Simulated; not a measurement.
The reference is CdGa₂Se₄ (space group I-4, No. 82).

```
CdGa2Se4
1.0
   -2.86313     2.86313     5.39049
    2.86313    -2.86313     5.39049
    2.86313     2.86313    -5.39049
Se Ga Cd
4 2 1
Cartesian
  1.58621   1.46322   1.50782
  1.46322   4.14006  -1.50782
  1.27693   1.39992   6.89831
  1.39992  -1.27693   3.88268
  0.00000   2.86313   2.69525
  0.00000   0.00000   5.39049
  0.00000   0.00000   0.00000
```

Cartesian axes are those of the cell as printed.

Level of theory: plane-wave PAW DFT at the PBEsol level (unnamed code 420 eV), no SOC.

One thing is altered: uniaxial strain ε_xx = +1.50 %, all other strain components held at zero, atoms relaxed at fixed cell.

Task: Predict the stress tensor and what it implies for the stiffness.

Result: Stress of the strained cell less that of the base (GPa, compression positive):
```
  -0.77   -0.01    0.00
  -0.01   -0.32    0.00
   0.00    0.00   -0.43
```

Then −Δσ_ii/ε with ε = 0.0150 gives secant stiffness values (nonlinear terms included at this strain): C11 ≈ 52 GPa, C12 ≈ 22 GPa and C13 ≈ 29 GPa.

Stability against distortions was not tested.
